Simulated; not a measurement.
Input and output of a zone-centre phonon calculation for BaCuSb (P6_3/mmc, 6 atoms in the cell).

Computed with LDA (PW92), default PAW files made with PBE (plane waves).

```
CELL_PARAMETERS angstrom
      4.57711     0.00000     0.00000
     -2.28856     3.96389     0.00000
      0.00000     0.00000     9.58176
ATOMIC_POSITIONS crystal
  Ba 0.00000 0.00000 0.50000
  Ba 0.00000 0.00000 0.00000
  Cu 0.66667 0.33333 0.75000
  Cu 0.33333 0.66667 0.25000
  Sb 0.33333 0.66667 0.75000
  Sb 0.66667 0.33333 0.25000
```

Reference input (self-consistent single point, DFT, LDA (PW92), plane waves, default PAW files made with PBE): basis.ecutwfc = 420 eV; kpoints.mp_grid.grid = 8 8 4; hamiltonian.xc = lda; hamiltonian.pseudopotentials = {kind: paw} (the program's default PAW files); scf.occupations.method = gaussian; scf.occupations.width = 0.1 eV. This run's input differs from it in these lines:

```diff
@@ -22,6 +22,5 @@
   occupations: { method: gaussian, width: 0.1 }
-output:
-  forces: true
-  eigenvalues: true
-  stress: true
+  convergence: { dr2_threshold: 1.0e-11 eV }
+phonons:
+  method: dfpt
```

The program printed (abridged):

```
SCF iter   1: F=—  HF=-37346.418529 eV  |F-HF|=—  |Δ(HF+E_count)|=         —  Δρ=7.22e-3  dr2=4.00e-2  ethr=1.77e-3  ⟨swp⟩=9.9  Hψ=20580  notcnv=0  defer=5
all-band conjugate gradients solve this SCF's bands
preconditioner: auto → Resta (q_TF=auto, 2.436 Å⁻¹)
SCF iter   2: F=—  HF=-37346.408647 eV  |F-HF|=—  |Δ(HF+E_count)|=   9.88e-3  Δρ=2.67e-3  dr2=1.26e-2  ethr=4.55e-5  ⟨swp⟩=2.1  Hψ=8345  notcnv=0  defer=11
   [... lines left out ...]
SCF iter   8: F=—  HF=-37346.405400 eV  |F-HF|=—  |Δ(HF+E_count)|=   2.80e-9  Δρ=1.85e-6  dr2=5.29e-9  ethr=2.02e-11  ⟨swp⟩=2.0  Hψ=7345  notcnv=0  defer=10
SCF iter   9: F=—  HF=-37346.405400 eV  |F-HF|=—  |Δ(HF+E_count)|=  5.46e-10  Δρ=2.74e-7  dr2=2.27e-10  ethr=6.01e-12  ⟨swp⟩=2.0  Hψ=5642  notcnv=0  defer=10
SCF iter  10: F=—  HF=-37346.405400 eV  |F-HF|=—  |Δ(HF+E_count)|=  1.02e-10  Δρ=1.17e-7  dr2=3.14e-11  ethr=1.00e-12  ⟨swp⟩=2.1  Hψ=6558  notcnv=0  defer=10
SCF iter  11: F=-37346.405400 eV  HF=-37346.405400 eV  |F-HF|=7.28e-12  |Δ(HF+E_count)|=  7.28e-12  Δρ=2.16e-8  dr2=1.13e-12  ethr=1.00e-12  ⟨swp⟩=12.2  Hψ=25537  notcnv=0
SCF 1 converged in 11 iterations: F = -37346.405400 eV  dr2 = 1.13e-12
DFPT response loops at Γ: preconditioner auto → Kerker (q_TF=auto, 2.436 Å⁻¹) (partly filled bands, converged f_vac=0.000) …
the response loops of the zone centre start from zero, take more passes and end by a threshold …
Free energy (F): -37346.405400 eV
Internal energy: -37346.403211 eV  (E = F + TS)
E sigma→0 (E₀):  -37346.404306 eV
Entropy (-TS):   -0.002188 eV (-0.365 meV/atom)
Fermi energy:    9.775498 eV
   [... lines left out ...]
  ASR residual: 7.366e-6 → 0.000e0 eV/Å²; symmetrization residual: 3.619e-5 eV/Å²
  ASR residual per site (eV/Å²): 1.64e-6 1.64e-6 7.37e-6 7.37e-6 8.44e-7 8.44e-7
  Γ frequencies (cm⁻¹): 0.00 0.00 0.00 56.67 56.67 63.03 63.03 80.38 81.14 81.14 85.86 96.25 99.27 104.99 152.97 152.97 155.50 155.50
  non-analytic LO–TO correction: not included (Born effective charges unavailable; polar crystals: no LO–TO splitting at Γ)
```

The run converged in 11 iterations. 

Summary of the result:
| Item | Result |
|---|---|
| Free energy E − TS (on the zero of these files) | -37346.4054 eV |
| Fermi level (on the code's own zero) | 9.78 eV |
| Zone-centre frequencies (cm⁻¹; negative means imaginary) | 0, 0, 0, 57, 57, 63, 63, 80, 81, 81, 86, 96, 99, 105, 153, 153, 156, 156 |

The starting cell comes from a database of computed structures (which also holds hypothetical and non-ambient phases and stackings), without a prior relaxation at this level. Its lattice was rescaled by up to half a per cent. Spin polarisation is off.

Cost on one core of a shared machine: roughly 20 min.

Keys are those of the program.
